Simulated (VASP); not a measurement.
Pt: energy against volume

Pt (fcc, Fm-3m, 15.004 Å³/atom and stress up to 0.16 GPa in the relaxed cell, cube axes along x, y and z) under an equal strain ε along all three axes. PBEsol in VASP (plane waves, PAW), 480 eV, 20×20×20 Γ-centred mesh, Methfessel-Paxton smearing 0.10 eV.

Here V stands for volume and E for E less E0.

| volume (Å³/atom) | E less E0 (meV/atom) | pressure (GPa) |
|---|---|---|
| 13.694 | ? | ? |
| 14.122 | 54.99 | 20.91 |
| 14.339 | 30.53 | 15.06 |
| 14.558 | 13.52 | 9.67 |
| 14.780 | 3.48 | 4.72 |
| 15.004 | 0.00 | 0.16 |
| 15.230 | 2.64 | -4.02 |
| 15.459 | 11.02 | -7.85 |
| 15.689 | 24.76 | -11.35 |
| 15.922 | 43.50 | -14.54 |

Taking the third-order Birch-Murnaghan form, a cubic in V^(-2/3) for E over the 9 complete rows: With u = V^(-2/3) - 0.164, the rows have u = 0.007160, 0.005429, 0.003725, 0.002042, 0.000385, -0.001245, -0.002857, -0.004435, -0.005996. Least squares gives E = 0.076 - 657.80·u + 1127726·u² + 4925658·u³. Residuals (row less fit): 0.002, -0.002, -0.008, 0.003, 0.010, 0.007, -0.025, 0.015, -0.002; standard error 0.015 (degrees of freedom: 5). Its minimum lies at u = 0.000291, so V0 = (0.164291)^(-3/2) = 15.02. There d²E/du² = 2264000 and d³E/du³ = 2.955e7, so B0 = (4/9) × 15.02^(-7/3) × 2264000 × 0.160218 = 290 GPa (the last factor turns the table's units into GPa).

Estimate the missing E (V = 13.694); what did the run itself give?

u = 0.010708, so E = 0.076 - 657.80 × 0.010708 + 1127726 × 0.010708² + 4925658 × 0.010708³ = 128.386 meV/atom. The calculation gives 128.22 meV/atom, 0.166 meV/atom below the prediction (0.1 % of the range of E in the table). The row lies outside the fitted rows, so this is an extrapolation. From the scatter of the fitted rows alone, a prediction at this place has a standard error of 0.071 meV/atom, so the miss is 2.3 times that.

In a metal these values are sensitive to mesh and smearing; energies are taken to zero smearing, stresses follow the free energy. The runs aren't spin-polarised. Spin-orbit coupling is left out, which can shift these values for the heavy elements here. Other structures, which can take over under pressure, weren't tried. The same form fitted to the pressure column gives B0' = 5.4. Rows are the converged runs of the series near zero and its far end; series whose fitted rows scatter by over a few per cent of the range, as at a crossing or softening among them, aren't shown in this form.
